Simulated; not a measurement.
# Band gap of CsCl-type TlI (high-temperature phase) at several levels of theory

No measured value is used here.

```tsv
level (code)	value (eV)
LDA	1.48
r²SCAN+SOC	1.08 (indirect)
HSE06+SOC	1.33 (indirect)
Hartree–Fock	?
```

Fill in the missing entries.


- Hartree–Fock, value (eV): 6.97

Computed values are for a static lattice. Levels without +SOC have no spin–orbit coupling; where heavier elements are present it shifts gaps, mostly down, and can invert bands.  Values are at the measured cell. Cutoffs and k meshes differ between the levels. The program's density-functional and Hartree–Fock values are scalar-relativistic unless marked +SOC, with PAW data made under PBE.
